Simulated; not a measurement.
## SiO2 (space group P4_2/nmc, No. 137)

```
CELL_PARAMETERS angstrom
      2.82109     0.00000     0.00000
      0.00000     2.82109     0.00000
      0.00000     0.00000     8.60327
ATOMIC_POSITIONS crystal
  Si 0.00000 0.00000 0.00000
  Si 0.50000 0.50000 0.50000
  O  0.00000 0.50000 0.09925
  O  0.00000 0.50000 0.59925
  O  0.50000 0.00000 0.40075
  O  0.50000 0.00000 0.90075
```

Method: PBEsol (PAW, no SOC). Γ-centred 12×12×4 mesh, Fermi–Dirac width 0.05 eV.

```yaml
volume_per_atom: 11.41 Å³
density: 2.91 g/cm³
band_gap: 5.03 eV, indirect, M–Γ (48 % along) → Γ
electron_mass: 0.41, 0.41, 0.68 mₑ
Lowest conduction-band minima above the VBM: Γ 5.03 eV
total_energy: -581.981 eV/atom (σ→0; compares only within this code and set-up)
```

Masses are band curvatures over ±0.01 Å⁻¹ around the edge. Relaxations can't break the symmetry they start with, and stability was not tested. SiO2 in this structure type is a model phase that may not exist.
